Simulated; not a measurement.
The reference is InP in the zinc blende structure (space group F-43m, No. 216; a = 5.960 Å). Axes: x, y, z lie along the cube axes.

(Cell as relaxed with PBE.)

Levels (PAW, earlier PAW set): PBE (420 eV, spin-orbit coupling left out); r2SCAN (500 eV, scalar-relativistic without spin-orbit coupling).

Each level relaxes its own structure.

```
base                      PBE    r2SCAN
-------------------  --------  --------
volume per atom      26.46 Å³  25.77 Å³
lattice parameter a  596.0 pm  590.7 pm
band gap              0.44 eV   1.02 eV
```

Now apply this change: biaxial strain −0.79 %, plane normal [001], relaxed out of plane (Cartesian); in-plane vectors clamped, the third vector and the atoms free.

| quantity | PBE | r2SCAN |
|---|---|---|
| band gap | 0.45 eV | [?] |
| out-of-plane strain | +0.83 % | [?] |
| valence-band top at Γ (three highest levels, from the VBM) | 0.00, 0.00, -0.08 eV | [?] |
| shift of the gap caused by the change | +0.01 eV | [?] |

Question: What does r2SCAN give?

Answer: 
- band gap, r2SCAN: 1.04 eV
- out-of-plane strain, r2SCAN: +0.86 %
- valence-band top at Γ (three highest levels, from the VBM), r2SCAN: 0.00, 0.00, -0.08 eV
- shift of the gap caused by the change, r2SCAN: +0.01 eV

PBE's band gap lies 0.582 eV below r2SCAN's; the two agree on the valence-band top at Γ and shift of the gap caused by the change. Neither level is exact; r2SCAN is the comparison here, not a measurement.

Gaps are read on the SCF mesh and a high-symmetry path. Whether these cells are dynamically stable was not tested.
